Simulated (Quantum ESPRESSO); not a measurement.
## Quantum ESPRESSO run on HfSiO4 (I4_1/amd, 12 atoms in the cell): self-consistent single point

Level of theory: LDA (PZ), GBRV 1.5 ultrasoft (LDA) pseudopotentials (plane waves; Quantum ESPRESSO).

This input was run:

```fortran
&CONTROL
   calculation = 'scf',
   prefix = 'run',
   outdir = './out',
   pseudo_dir = './',
   verbosity = 'high',
   tprnfor = .true.,
   tstress = .true.,
/
&SYSTEM
   ibrav = 7,
   celldm(1) = 12.384131185,
   celldm(3) = 0.91013672292,
   nat = 12,
   ntyp = 3,
   ecutwfc = 40,
   ecutrho = 320,
   occupations = 'fixed',
   nbnd = 46,
/
&ELECTRONS
   conv_thr = 1.0d-10,
/
ATOMIC_SPECIES
Hf   178.4900  hf_lda_v1.uspp.F.UPF
Si    28.0850  si_lda_v1.uspp.F.UPF
O     15.9990  o_lda_v1.2.uspp.F.UPF
ATOMIC_POSITIONS {crystal}
Hf    0.000000000    0.000000000    0.000000000
Hf   -0.500000000    0.250000000    0.750000000
Si   -0.500000000    0.750000000    0.250000000
Si    0.000000000    0.500000000    0.500000000
O    -0.814890000    0.319200000    0.134090000
O    -0.685110000    0.754310000    0.069200000
O    -0.185110000    0.319200000    0.504310000
O    -0.314890000    0.384090000    0.069200000
O    -0.685110000    0.930800000    0.615910000
O    -0.185110000    0.865910000    0.680800000
O    -0.314890000    0.930800000    0.245690000
O    -0.814890000    0.495690000    0.680800000
K_POINTS {automatic}
3 3 3  0 0 0
```

The program printed (abridged):

```
     G-vector sticks info
     --------------------
     sticks:   dense  smooth     PW     G-vecs:    dense   smooth      PW
     Sum        2645    1309    379                83589    29475    4505

     bravais-lattice index     =            7
     lattice parameter (alat)  =      12.3841  a.u.
     unit-cell volume          =     864.3174 (a.u.)^3
     number of atoms/cell      =           12
     number of atomic types    =            3
     number of electrons       =        80.00
     number of Kohn-Sham states=           46
     kinetic-energy cutoff     =      40.0000  Ry
     charge density cutoff     =     320.0000  Ry
     scf convergence threshold =      1.0E-10
     mixing beta               =       0.7000
     number of iterations used =            8  plain     mixing
     Exchange-correlation= SLA  PZ   NOGX NOGC
                           (   1   1   0   0   0   0   0)

     crystal axes: (cart. coord. in units of alat)
               a(1) = (   0.500000  -0.500000   0.455068 )
               a(2) = (   0.500000   0.500000   0.455068 )
               a(3) = (  -0.500000  -0.500000   0.455068 )

     reciprocal axes: (cart. coord. in units 2 pi/alat)
               b(1) = (  1.000000 -1.000000  0.000000 )
               b(2) = (  0.000000  1.000000  1.098736 )
               b(3) = ( -1.000000  0.000000  1.098736 )

     ./hf_lda_v1.uspp.F.UPF
     Pseudo is Ultrasoft + core correction, Zval = 12.0
     Using radial grid of  921 points,  8 beta functions with:
     Q(r) pseudized with  6 coefficients,  rinner =    1.200   1.200   1.200
                                                       1.200   1.200   1.200
                                                       1.200

     ./si_lda_v1.uspp.F.UPF
     Pseudo is Ultrasoft + core correction, Zval =  4.0
     Using radial grid of  899 points,  6 beta functions with:
     Q(r) pseudized with  8 coefficients,  rinner =    0.900   0.900   0.900
   [... lines left out ...]
         8        O      tau(   8) = ( -0.3148900  0.3840900  0.0692000  )
         9        O      tau(   9) = ( -0.6851100  0.9308000  0.6159100  )
        10        O      tau(  10) = ( -0.1851100  0.8659100  0.6808000  )
        11        O      tau(  11) = ( -0.3148900  0.9308000  0.2456900  )
        12        O      tau(  12) = ( -0.8148900  0.4956900  0.6808000  )

     number of k points=     6
                       cart. coord. in units 2pi/alat
        k(    1) = (   0.0000000   0.0000000   0.0000000), wk =   0.0740741
        k(    2) = (  -0.3333333   0.0000000   0.3662453), wk =   0.5925926
        k(    3) = (  -0.3333333   0.3333333   0.7324907), wk =   0.5925926
        k(    4) = (   0.3333333   0.3333333  -0.0000000), wk =   0.2962963
        k(    5) = (   0.0000000   0.0000000   0.7324907), wk =   0.1481481
        k(    6) = (   0.6666667   0.0000000  -0.0000000), wk =   0.2962963

     Dense  grid:    83589 G-vectors     FFT dimensions: (  60,  60,  60)

     Smooth grid:    29475 G-vectors     FFT dimensions: (  48,  48,  48)

     Initial potential from superposition of free atoms

     starting charge      75.9988, renormalised to      80.0000

     negative rho (up, down):  2.223E-01 0.000E+00
     Self-consistent Calculation

     iteration #  1     ecut=    40.00 Ry     beta= 0.70
     Davidson diagonalization with overlap

---- Real-time Memory Report at c_bands before calling an iterative solver
           565 MiB given to the printing process from OS
            90 MiB allocation reported by mallinfo(arena+hblkhd)
------------------
     ethr =  1.00E-02,  avg # of iterations =  2.3

     negative rho (up, down):  2.184E-01 0.000E+00

     total energy              =    -595.71203631 Ry
     estimated scf accuracy    <       2.02346693 Ry

     iteration #  2     ecut=    40.00 Ry     beta= 0.70
     Davidson diagonalization with overlap

---- Real-time Memory Report at c_bands before calling an iterative solver
           608 MiB given to the printing process from OS
           137 MiB allocation reported by mallinfo(arena+hblkhd)
------------------
     ethr =  2.53E-03,  avg # of iterations =  3.3

     negative rho (up, down):  2.216E-01 0.000E+00

     total energy              =    -596.14238002 Ry
   [... lines left out ...]
     estimated scf accuracy    <       0.01338953 Ry

   [... 5 blocks of this kind left out ...]

     iteration #  9     ecut=    40.00 Ry     beta= 0.70
     Davidson diagonalization with overlap

---- Real-time Memory Report at c_bands before calling an iterative solver
           621 MiB given to the printing process from OS
           143 MiB allocation reported by mallinfo(arena+hblkhd)
------------------
     ethr =  6.86E-11,  avg # of iterations =  3.7

     negative rho (up, down):  2.262E-01 0.000E+00

     total energy              =    -596.47451868 Ry
     estimated scf accuracy    <          2.0E-09 Ry

     iteration # 10     ecut=    40.00 Ry     beta= 0.70
     Davidson diagonalization with overlap

---- Real-time Memory Report at c_bands before calling an iterative solver
           623 MiB given to the printing process from OS
           144 MiB allocation reported by mallinfo(arena+hblkhd)
------------------
     ethr =  2.55E-12,  avg # of iterations =  3.8

     negative rho (up, down):  2.262E-01 0.000E+00
     End of self-consistent calculation

          k = 0.0000 0.0000 0.0000 (  3723 PWs)   bands (ev):

   -52.2591 -52.2498 -21.1051 -21.1051 -21.0164 -21.0064 -20.9136 -20.9136
   -10.9888  -9.8703  -9.0276  -8.9128  -8.3921  -8.3921  -8.3305  -8.3305
     0.1998   1.8438   2.0926   2.5305   2.5305   3.3534   3.6031   3.7226
     4.6340   4.8703   4.8703   5.0032   5.4829   5.4829   6.3459   6.3459
     7.1344   7.1344   7.1850   7.3124   7.4133   7.4133   7.4203   7.9895
    13.7385  14.0239  14.0867  14.1986  14.1987  15.0433

     occupation numbers
     1.0000   1.0000   1.0000   1.0000   1.0000   1.0000   1.0000   1.0000
     1.0000   1.0000   1.0000   1.0000   1.0000   1.0000   1.0000   1.0000
     1.0000   1.0000   1.0000   1.0000   1.0000   1.0000   1.0000   1.0000
     1.0000   1.0000   1.0000   1.0000   1.0000   1.0000   1.0000   1.0000
     1.0000   1.0000   1.0000   1.0000   1.0000   1.0000   1.0000   1.0000
     0.0000   0.0000   0.0000   0.0000   0.0000   0.0000

          k =-0.3333 0.0000 0.3662 (  3696 PWs)   bands (ev):

   -52.2575 -52.2514 -21.1105 -21.0939 -21.0441 -20.9823 -20.9292 -20.9088
   -10.5095  -9.9264  -9.2237  -8.9998  -8.5915  -8.4981  -8.3936  -8.3450
     0.9119   1.4813   2.4518   2.9462   3.0746   3.2186   4.0783   4.1263
     4.4862   4.7969   4.9505   5.0910   5.3352   5.3540   5.7110   5.9890
     6.1259   6.6764   6.8673   6.9331   7.2047   7.2465   7.6818   7.8251
    13.5968  13.8322  14.2839  14.6035  15.0836  15.2519

     occupation numbers
     1.0000   1.0000   1.0000   1.0000   1.0000   1.0000   1.0000   1.0000
     1.0000   1.0000   1.0000   1.0000   1.0000   1.0000   1.0000   1.0000
     1.0000   1.0000   1.0000   1.0000   1.0000   1.0000   1.0000   1.0000
     1.0000   1.0000   1.0000   1.0000   1.0000   1.0000   1.0000   1.0000
     1.0000   1.0000   1.0000   1.0000   1.0000   1.0000   1.0000   1.0000
     0.0000   0.0000   0.0000   0.0000   0.0000   0.0000

   [... 4 blocks of this kind left out ...]

     highest occupied, lowest unoccupied level (ev):     7.9895   13.4187

!    total energy              =    -596.47451868 Ry
   [... lines left out ...]

     Forces acting on atoms (cartesian axes, Ry/au):

     atom    1 type  1   force =     0.00000000   -0.00000000   -0.00000000
     atom    2 type  1   force =     0.00000000   -0.00000000   -0.00000000
     atom    3 type  2   force =     0.00000000   -0.00000000    0.00000000
     atom    4 type  2   force =     0.00000000    0.00000000   -0.00000000
     atom    5 type  3   force =     0.00231562    0.00000000   -0.00666228
     atom    6 type  3   force =     0.00000000    0.00231562   -0.00666228
     atom    7 type  3   force =    -0.00231562    0.00000000   -0.00666228
     atom    8 type  3   force =    -0.00000000   -0.00231562   -0.00666228
     atom    9 type  3   force =    -0.00231562    0.00000000    0.00666228
     atom   10 type  3   force =    -0.00000000    0.00231562    0.00666228
     atom   11 type  3   force =     0.00231562    0.00000000    0.00666228
     atom   12 type  3   force =     0.00000000   -0.00231562    0.00666228

     Total force =     0.019950     Total SCF correction =     0.000009

     negative rho (up, down):  2.262E-01 0.000E+00
          total   stress  (Ry/bohr**3)                   (kbar)     P=      -48.00
  -0.00029920  -0.00000000   0.00000000          -44.01       -0.00        0.00
   0.00000000  -0.00029920   0.00000000            0.00      -44.01        0.00
   0.00000000   0.00000000  -0.00038055            0.00        0.00      -55.98

   JOB DONE.
```

The run converged in 10 iterations.

The starting cell comes from a database of computed structures (which also holds hypothetical and non-ambient phases and stackings), without a prior relaxation at this level. Spin-orbit coupling is off. With a pressure of about -5 GPa the cell is away from its equilibrium volume at this level.

Cost on one core of a shared machine: roughly 70 s.
